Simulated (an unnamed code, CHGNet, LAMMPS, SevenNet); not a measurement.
# How well does each level of theory give the equilibrium lattice constant a of antifluorite Na₂O?

Reference value: 5.55 Å (measured, room temperature, not corrected to a static lattice; as tabulated in Shukla et al. (1998), arXiv:cond-mat/9803380).

**Question.** What do ionic model binks1994, ionic model catlow1992, CHGNet-r²SCAN, SevenNet-0, LDA, PBE, PBEsol, r²SCAN, HSE06, PBE0 give, and how far is each from the reference?

**Answer.** 
```json
[
 {"level (code)": "ionic model binks1994 (shell model, LAMMPS)", "value (Å)": "5.551", "difference (%)": "+0.02"},
 {"level (code)": "ionic model catlow1992 (shell model, LAMMPS)", "value (Å)": "5.549", "difference (%)": "-0.02"},
 {"level (code)": "CHGNet-r²SCAN (CHGNet)", "value (Å)": "5.479", "difference (%)": "-1.28"},
 {"level (code)": "SevenNet-0 (SevenNet)", "value (Å)": "5.588", "difference (%)": "+0.68"},
 {"level (code)": "LDA (unnamed code)", "value (Å)": "5.405", "difference (%)": "-2.61"},
 {"level (code)": "PBE (unnamed code)", "value (Å)": "5.591", "difference (%)": "+0.74"},
 {"level (code)": "PBEsol (unnamed code)", "value (Å)": "5.522", "difference (%)": "-0.50"},
 {"level (code)": "r²SCAN (unnamed code)", "value (Å)": "5.497", "difference (%)": "-0.95"},
 {"level (code)": "HSE06 (unnamed code)", "value (Å)": "5.508", "difference (%)": "-0.76"},
 {"level (code)": "PBE0 (unnamed code)", "value (Å)": "5.508", "difference (%)": "-0.76"}
]
```

Leaving aside ionic model binks1994, ionic model catlow1992, which can be fitted to such values or carry a doubt: The reference is not for a static lattice or low temperature, so close values are not ranked against it. Off by more than 1.25 % (a bound picked here): CHGNet-r²SCAN (-1.28 %), LDA (-2.61 %).

The reference has no zero-point or thermal correction, while the calculations are for a static lattice, so the differences are not the levels' errors alone. A static lattice is as a rule a little smaller than the measured one.  Cutoffs and k meshes differ between the levels. The unnamed code's density-functional and Hartree–Fock values are scalar-relativistic unless marked +SOC, with PAW data made under PBE.

Empirical potentials (ionic model binks1994, ionic model catlow1992) are fitted to chosen data, which need not cover the solid at hand: agreement can be built in, and what lay outside the fit can be far off. Machine-learned potentials (CHGNet-r²SCAN, SevenNet-0) are trained on DFT data, which may include these solids.

Differences are worked out from the printed values.

The unnamed code is a first-principles code.
